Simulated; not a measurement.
Output of an unnamed-code run (abridged):

```
WARN dft: RAYON_NUM_THREADS=1 ignored (pool sized by the plan → 1); use --threads N
Pseudopotentials: kind: paw
Pseudopotential: Cu, paw, valence charge 19
Pseudopotential: W, paw, valence charge 14
Pseudopotential: Se, paw, valence charge 16
Crystal: 7 atoms, lattice volume = 170.745 Å³
Basis set: ecut = 420 eV, 3395 PW (Γ)
Bands: 70, of which v1, the nominal top of the filled ones, is band 58 counted from 1 (57 counted from 0)
Symmetry: 8 space group operations
Space group: I-42m (ITA 121), of the structure as read, at distance tolerance 5.5e-5 Å
k-points: 18 of 125 (time reversal used)
PAW frozen core: Cu, regenerated for the run's functional, and the local potential with it
PAW frozen core: W, regenerated for the run's functional, and the local potential with it
PAW frozen core: Se, regenerated for the run's functional, and the local potential with it
Initial density: superposition of atomic densities (neutral atoms: chi_scale 0, normalization atom), corrected by the library's trained network
Initial wavefunctions: pseudopotential atomic-orbital guess
Eigensolver: davidson
Functional: x = slater, c = lda
SCF iter   1: F=—  HF=-44776.096967 eV  |F-HF|=—  |Δ(HF+E_count)|=         —  Δρ=1.01e-2  dr2=1.19e-1  ethr=1.77e-3  ⟨swp⟩=6.0  Hψ=4550  notcnv=0  defer=2
all-band conjugate gradients solve this SCF's bands
preconditioner: auto → Resta (q_TF=auto, 2.558 Å⁻¹)
SCF iter   2: F=—  HF=-44776.108989 eV  |F-HF|=—  |Δ(HF+E_count)|=   1.20e-2  Δρ=1.10e-2  dr2=1.68e-1  ethr=1.02e-4  ⟨swp⟩=2.4  Hψ=2662  notcnv=0  defer=63
SCF iter   3: F=—  HF=-44776.079998 eV  |F-HF|=—  |Δ(HF+E_count)|=   2.90e-2  Δρ=2.79e-3  dr2=5.78e-3  ethr=1.02e-4  ⟨swp⟩=2.0  Hψ=1713  notcnv=0  defer=63
SCF iter   4: F=—  HF=-44776.079545 eV  |F-HF|=—  |Δ(HF+E_count)|=   4.53e-4  Δρ=7.72e-4  dr2=1.59e-3  ethr=4.98e-6  ⟨swp⟩=2.0  Hψ=1652  notcnv=0  defer=63
SCF iter   5: F=—  HF=-44776.079394 eV  |F-HF|=—  |Δ(HF+E_count)|=   1.51e-4  Δρ=2.26e-4  dr2=1.21e-4  ethr=1.37e-6  ⟨swp⟩=2.0  Hψ=1494  notcnv=0  defer=63
SCF iter   6: F=—  HF=-44776.079426 eV  |F-HF|=—  |Δ(HF+E_count)|=   3.25e-5  Δρ=6.55e-5  dr2=1.33e-5  ethr=1.05e-7  ⟨swp⟩=2.2  Hψ=1551  notcnv=0  defer=63
SCF iter   7: F=—  HF=-44776.079321 eV  |F-HF|=—  |Δ(HF+E_count)|=   1.05e-4  Δρ=5.27e-5  dr2=3.41e-6  ethr=1.14e-8  ⟨swp⟩=2.0  Hψ=1616  notcnv=0  defer=63
SCF iter   8: F=-44776.079321 eV  HF=-44776.079321 eV  |F-HF|=7.42e-9  |Δ(HF+E_count)|=   5.57e-9  Δρ=3.46e-6  dr2=3.13e-8  ethr=8.62e-11  ⟨swp⟩=9.1  Hψ=6449  notcnv=0
SCF 1 converged in 8 iterations: F = -44776.079321 eV  dr2 = 3.13e-8
SCF converged after 8 iterations
Free energy (F): -44776.079321 eV
Harris-Foulkes:  -44776.079321 eV  (|F-HF|=7.42e-9)
Internal energy: -44776.079321 eV  (E = F + TS)
E sigma→0 (E₀):  -44776.079321 eV
Entropy (-TS):   -0.000000 eV (-0.000 meV/atom)
Fermi energy:    8.166540 eV
--- Per-component energies (eV) ---
  E_band       = -2911.300289
  E_kinetic    = 1525.111252
  E_local      = -24761.786640  (includes V_loc(G=0)·N_el)
  E_nonlocal   = -1553.299546
  E_hartree    = 11464.289697
  E_xc         = -854.454654
  E_vxc        = -859.910313  (∫ρ·V_xc dr)
  E_paw        = -18809.470482  (= ΣΔE_a)
  E_vpaw       = -190.008648  (= ΣTr[D̂ρ^β])
  E_aug_tail   = -0.002039  (compensation charges beyond the density's cutoff)
  E_ewald      = -11796.518831
  E_core_change = 10.051922  (= ΣΔE_core)
  E_smearing   = -0.000000  (= −TS)
  E_closure    = -0.000000  (closes the sum)
  Σ components = -44776.079321   (vs F -44776.079321, Δ=0.00e0)
--- Forces (eV/Å), atoms counted from 1 ---
  atom   1  Cu     0.00000000     0.00000000    -0.00000000
  atom   2  Cu     0.00000000     0.00000000    -0.00000000
  atom   3  W      0.00000000    -0.00000000     0.00000000
  atom   4  Se     0.02922068    -0.02922068    -0.06971106
  atom   5  Se    -0.02922068    -0.02922068     0.06971106
  atom   6  Se    -0.02922068     0.02922068    -0.06971106
  atom   7  Se     0.02922068     0.02922068     0.06971106
  max |Σ_I F_I| component: 5.90e-17 eV/Å
--- Stress (GPa, compression-positive) ---
       -2.685137      -0.000000       0.000000
       -0.000000      -2.685137       0.000000
        0.000000       0.000000      -1.819981
  P = ⅓ Tr σ = -2.3968 GPa (-23.968 kbar)
  The stress holds the Pulay correction. Without it, at fixed plane waves, as pw.x and ABINIT print it: P = -2.4346 GPa
--- Band table (eV; the first three rows and the last of 18) ---
  k-point 0: bands = ["-103.9548", "-103.9548", "-66.7762", "-61.8517", "-61.8517", "-61.7670", "-61.7670", "-61.7198", "-61.7198", "-40.0111", "-40.0111", "-40.0111", "-40.0082", "-40.0029", "-40.0026", "-40.0026", "-40.0025", "-39.9715", [...]
  k-point 1: bands = ["-103.9548", "-103.9548", "-66.7762", "-61.8517", "-61.8517", "-61.7670", "-61.7670", "-61.7198", "-61.7198", "-40.0113", "-40.0112", "-40.0110", "-40.0080", "-40.0028", "-40.0027", "-40.0027", "-40.0024", "-39.9715", [...]
  k-point 2: bands = ["-103.9548", "-103.9548", "-66.7763", "-61.8517", "-61.8516", "-61.7670", "-61.7670", "-61.7199", "-61.7197", "-40.0114", "-40.0114", "-40.0109", "-40.0079", "-40.0028", "-40.0028", "-40.0027", "-40.0024", "-39.9715", [...]
  k-point 17: bands = ["-103.9548", "-103.9548", "-66.7762", "-61.8517", "-61.8517", "-61.7670", "-61.7670", "-61.7198", "-61.7198", "-40.0112", "-40.0112", "-40.0110", "-40.0081", "-40.0030", "-40.0027", "-40.0026", "-40.0023", "-39.9715", [...]
```

The structure:

```
CELL_PARAMETERS angstrom
     -2.76615     2.76615     5.57873
      2.76615    -2.76615     5.57873
      2.76615     2.76615    -5.57873
ATOMIC_POSITIONS crystal
  Cu 0.00000 0.50000 0.50000
  Cu 0.50000 0.00000 0.50000
  W  0.00000 0.00000 0.00000
  Se 0.88287 0.36733 0.00000
  Se 0.63267 0.63267 0.51554
  Se 0.36733 0.88287 0.00000
  Se 0.11713 0.11713 0.48446
```

Question: What input produced this log?

Answer: Other spellings and defaults could give the same log, and not every line can be read from it. The input that was run (DFT, LDA (PW92), plane waves, default PAW files made with PBE):

Unnamed-code input:
```yaml
# Cu2WSe4
crystal:
  lattice:
    - [-2.766155, 2.766155, 5.578731]
    - [2.766155, -2.766155, 5.578731]
    - [2.766155, 2.766155, -5.578731]
  atoms:
    - { symbol: Cu, position_ang: [2.766155, 0.000000, 0.000000] }
    - { symbol: Cu, position_ang: [0.000000, 2.766155, 0.000000] }
    - { symbol: W, position_ang: [0.000000, 0.000000, 0.000000] }
    - { symbol: Se, position_ang: [-1.426064, 1.426064, 6.974529] }
    - { symbol: Se, position_ang: [1.426064, 1.426064, 4.182933] }
    - { symbol: Se, position_ang: [1.426064, -1.426064, 6.974529] }
    - { symbol: Se, position_ang: [1.340091, 1.340091, -1.395798] }
basis:
  ecutwfc: 420.0
kpoints:
  mp_grid:
    grid: [5, 5, 5]
hamiltonian:
  xc: lda
  pseudopotentials:
    kind: paw
scf:
  occupations:
    method: fermi_dirac
    width: 0.05
output:
  forces: true
  eigenvalues: true
  stress: true
```

The starting cell comes from a database of computed structures (which also holds hypothetical and non-ambient phases and stackings), without a prior relaxation at this level. Its lattice was rescaled by up to half a per cent. Spin-orbit coupling is off. The unnamed code's pressure includes its estimate of the finite-basis (Pulay) stress.

The unnamed code is a first-principles code.
